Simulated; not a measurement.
## The (0001) surface of TiB2 in its 1x1 cell (cut with top plane Ti, bottom plane Ti), outermost plane spacing 1.61 Å in the ideal cut (one of several cuts of this face), with 1 Ti a cell over the bulk's ratio

The numbers are results of PBE (plane waves to 420 eV, PAW), not measurements.

Set-up: 10 atoms, B6Ti4, 9.7 Å thick at the start (thin: gaps and levels are the slab's own); mesh 14x14x1; 0.1 eV smearing; dipole correction on; all atoms relaxed; start symmetry kept, larger cells not searched; no spin, no spin-orbit, no U.

| Item | Value |
|---|---|
| work function of the top face | 4.65 eV |
| energy released by relaxation | 0.062 eV |
| cost | around 120 core-seconds (rough) |
